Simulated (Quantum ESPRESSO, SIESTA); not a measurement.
a (001) slab of CoO (cut from a parent of space group no. 225; 8 atoms in the cell) computed with different codes at matched settings

Self-consistent single point, at a second geometry (lattice scaled in the plane by 0.98). First geometry:

```
CELL_PARAMETERS angstrom
      2.97134     0.00000     0.00000
     -2.97134     2.97134     0.00000
      0.00000     0.00000    18.16200
ATOMIC_POSITIONS crystal
  Co 0.00000 0.50000 0.44345
  Co 0.00000 0.00000 0.33036
  Co 0.00000 0.50000 0.66964
  Co 0.00000 0.00000 0.55655
  O  0.00000 0.00000 0.44345
  O  0.00000 0.50000 0.33036
  O  0.00000 0.00000 0.66964
  O  0.00000 0.50000 0.55655
```
Moments meant for the start (each program seeds them in its own way; μB, in the order of the atoms Co Co Co Co O O O O): 3.0 3.0 3.0 3.0 0.0 0.0 0.0 0.0.

Shared settings, as Quantum ESPRESSO writes them: occupations = smearing; smearing = gaussian; degauss = 0.0073499 Ry; nspin = 2; K_POINTS = automatic 7 7 1 0 0 0. Potentials and cutoffs stand in the table.

```json
[
 {"code": "Quantum ESPRESSO", "model": "PBE, PSlibrary PAW (PBE) pseudopotentials", "ΔF from the first geometry (meV/atom)": "4.1", "largest force (eV/Å)": "0.680", "size of the net moment (μB/atom)": "1.41", "cutoff": "55 Ry"},
 {"code": "SIESTA", "model": "GGA PBE, numerical atomic orbitals TZP, PseudoDojo PBE standard norm-conserving potentials (rewritten from UPF to PSML)", "ΔF from the first geometry (meV/atom)": "2.9", "largest force (eV/Å)": "0.713", "size of the net moment (μB/atom)": "1.43", "cutoff": "grid 400 Ry"}
]
```

Size of the force on each atom (eV/Å): Sizes of forces hide their directions.

```tsv
code	Co1	Co2	Co3	Co4	O5	O6	O7	O8
Quantum ESPRESSO	0.172	0.371	0.371	0.172	0.198	0.680	0.680	0.198
SIESTA	0.303	0.182	0.182	0.303	0.235	0.713	0.713	0.235
```

On Quantum ESPRESSO's run: the magnetic order is the one reached from the typed start; others were not searched systematically.

The spread over the programs that give each value: ΔF from the first geometry within 1.2 meV/atom; largest force within 0.033 eV/Å; size of the net moment within 0.02 μB/atom.

SIESTA uses small atom-centred bases, whose incompleteness enters pressures, forces and empty levels differently from a plane-wave cutoff.

The starting cell was generated: these elements placed on a structure prototype, without a prior relaxation; it need not be a known phase or ordering of this composition. The slab is cut from that crystal, and its faces are unrelaxed. Its lattice was rescaled in the plane by a random factor within 2.5 % of one. For this run, on top of that: lattice scaled in the plane by 0.98.

Left out of this page: unnamed code (with a known weakness of the program).
